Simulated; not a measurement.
**Step by step: formation energy of Be(B6N)2 (R-3m) from the elements**

This concerns the formation energy of Be(B6N)2 (R-3m) from the elements. Reaction: Be (hcp) + 12 B (R-3m) + N2 (gas) → Be(B6N)2 (R-3m). A negative value means that the right-hand side lies lower. The value is per atom of the solid.

Be(B6N)2 (R-3m), 15 atoms in the cell; this is a cell whose start was taken from, or built on, an entry of a structure database, and that this text hasn't matched to a measured one. Conventional cell: a = 5.4829 Å, b = 5.4829 Å, c = 12.5100 Å, α = 90.00°, β = 90.00°, γ = 120.00°.

Method: PAW, neutral cells at 0 K with nuclei at rest, on structures from PBE. The program runs with its PAW set soft_1. Other levels take these structures. The lattices are those relaxed with PBE, so at other levels the solids can be strained, which adds to the spread. A dispersion term (D3(BJ), or D4 for r2SCAN) was computed beside these levels and is taken off wherever the name lacks it. Space groups of crystals are read within 0.01 Å.

Total energies of the cells in eV, at zero smearing width. They compare only within one column; the weights balance every element.

```
cell             atoms  weight          PBE   PBE+D3(BJ)
---------------  -----  ------  -----------  -----------
Be(B6N)2 (R-3m)     15      +2  -2738.36093  -2741.43774
Be (hcp)             2      −1   -185.52928   -186.23941
B (R-3m)            12      −2  -1870.99274  -1873.45520
N2 (gas)             2      −2   -768.03289   -768.04477
```

PBE: 2 × (-2738.36093) − (-185.52928) − 2 × (-1870.99274) − 2 × (-768.03289) = -13.141 eV; dividing by 30 atoms gives -0.44 eV/atom.

PBE+D3(BJ): 2 × (-2741.43774) − (-186.23941) − 2 × (-1873.45520) − 2 × (-768.04477) = -13.636 eV; dividing by 30 atoms gives -0.45 eV/atom.

What follows from the PBE value: A formula unit of Be(B6N)2 has 15 atoms, so it forms with -0.4380 × 15 = -6.570 eV, or -633.9 kJ/mol at 96.485 kJ/mol per eV.
